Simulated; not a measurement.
Start of a relaxation of fcc Ni, ferromagnetic (1 1 0) on zinc-blende InP (1 1 0) (film strained to the substrate, started from cuts of the bulks and a machine-learned relaxation; slabs In8P8 and Ni24, which can lie off the formulas; started ferromagnetic), prepared with a machine-learned potential:

```xyz
40
Lattice="4.2144 0.0000 -0.0214 4.2144 5.9600 0.0092 1.6073 0.6453 27.4115" Properties=species:S:1:pos:R:3 pbc="T T T"
In     7.1319     5.9286     2.9086
In     4.9205     2.8756     1.1192
In     7.2838     5.9627     7.1764
In     5.1690     2.9454     5.1716
In     7.3108     5.8578    11.3257
In     5.1914     2.9611     9.3344
In     7.3669     5.6958    15.3375
In     5.1743     2.8498    13.6390
P      2.9009     1.2877     0.7190
P      5.0412     4.4626     3.1019
P      3.0521     1.4644     5.0499
P      5.1770     4.4674     7.2327
P      3.0843     1.4704     9.2911
P      5.2002     4.3760    11.4803
P      3.0864     1.3957    13.4059
P      5.3271     4.0770    15.8703
Ni     3.4286     2.7109    18.8076
Ni     6.2282     4.6925    18.7715
Ni     4.8272     0.7260    18.7962
Ni     4.1163     4.7112    17.5663
Ni     2.7157     0.7554    17.6160
Ni     5.5256     2.6837    17.5145
Ni     4.8449     0.7072    21.3223
Ni     3.4420     2.6946    21.3344
Ni     6.2443     4.6741    21.3194
Ni     5.5411     2.7000    20.0429
Ni     4.1304     4.6903    20.0642
Ni     2.7301     0.7121    20.0767
Ni     6.2579     4.6697    23.8431
Ni     4.8588     0.6966    23.8679
Ni     3.4507     2.6867    23.8698
Ni     2.7461     0.7026    22.5985
Ni     5.5505     2.6834    22.5889
Ni     8.3598     4.6749    22.5765
Ni     3.4658     2.6950    26.3704
Ni     6.2714     4.6984    26.2972
Ni     4.8688     0.6705    26.4037
Ni     8.3694     4.6747    25.1066
Ni     2.7582     0.7029    25.1249
Ni     5.5629     2.6848    25.1320
```
Starting moments (μB, in the order of the record's atoms In In In In In In In In P P P P P P P P Ni Ni Ni Ni Ni Ni Ni Ni Ni Ni Ni Ni Ni Ni Ni Ni Ni Ni Ni Ni Ni Ni Ni Ni): 0.0 0.0 0.0 0.0 0.0 0.0 0.0 0.0 0.0 0.0 0.0 0.0 0.0 0.0 0.0 0.0 0.7 0.7 0.7 0.7 0.7 0.7 0.7 0.7 0.7 0.7 0.7 0.7 0.7 0.7 0.7 0.7 0.7 0.7 0.7 0.7 0.7 0.7 0.7 0.7.

Method: PBE (plane waves to 420 eV, PAW). Scalar-relativistic, without spin–orbit coupling. Its k-point mesh 8×5×1, Fermi–Dirac width 0.05 eV.

Held fixed: cell quantities a, b, gamma; free forces relaxed under 0.04 eV/Å.

What does it relax into, and how much energy is released?

The energy falls by 3.194 eV, and the end has space group P1.

```xyz
40
Lattice="4.2143 0.0000 -0.0271 4.2145 5.9599 0.0261 1.5666 0.7531 26.7804" Properties=species:S:1:pos:R:3 pbc="T T T"
In     6.2718     5.3949     2.7154
In     4.3246     2.7958     0.6536
In     6.3098     5.3293     6.9813
In     4.1892     2.3561     4.9727
In     6.3351     5.2799    11.1755
In     4.2165     2.3295     9.1665
In     6.5150     5.6405    15.4981
In     4.2314     2.3195    13.4343
P      1.8800     0.2628     0.1369
P      4.1681     3.9079     2.9307
P      2.0822     0.8826     4.8538
P      4.2028     3.8430     7.0687
P      2.1084     0.8447     9.0797
P      4.2297     3.8046    11.2941
P      2.1247     0.8360    13.2185
P      4.0802     3.1036    16.0004
Ni     4.0289     3.2106    18.3646
Ni     6.7644     5.2096    18.2936
Ni     5.4640     1.2257    18.2206
Ni     4.5297     5.1009    16.9618
Ni     3.4088     1.2965    17.0696
Ni     6.1654     3.2559    16.8305
Ni     5.4399     1.2067    20.7919
Ni     4.0292     3.1983    20.8455
Ni     6.8260     5.1781    20.8205
Ni     6.1329     3.2031    19.5595
Ni     4.7019     5.1989    19.5690
Ni     3.3291     1.2145    19.5638
Ni     6.8632     5.1531    23.3485
Ni     5.4566     1.1823    23.3360
Ni     4.0241     3.1786    23.3875
Ni     3.3402     1.1975    22.0800
Ni     6.1318     3.1800    22.1002
Ni     8.9561     5.1703    22.0992
Ni     3.8856     3.0308    25.9901
Ni     6.9782     5.1892    25.8471
Ni     5.5208     1.1817    26.0659
Ni     9.0184     5.1414    24.6703
Ni     3.3662     1.1677    24.5563
Ni     6.1023     3.1650    24.6317
```
Starting moments (μB, in the order of the record's atoms In In In In In In In In P P P P P P P P Ni Ni Ni Ni Ni Ni Ni Ni Ni Ni Ni Ni Ni Ni Ni Ni Ni Ni Ni Ni Ni Ni Ni Ni): 0.0 0.0 0.0 0.0 0.0 0.0 0.0 0.0 0.0 0.0 0.0 0.0 0.0 0.0 0.0 0.0 0.7 0.7 0.7 0.7 0.7 0.7 0.7 0.7 0.7 0.7 0.7 0.7 0.7 0.7 0.7 0.7 0.7 0.7 0.7 0.7 0.7 0.7 0.7 0.7.
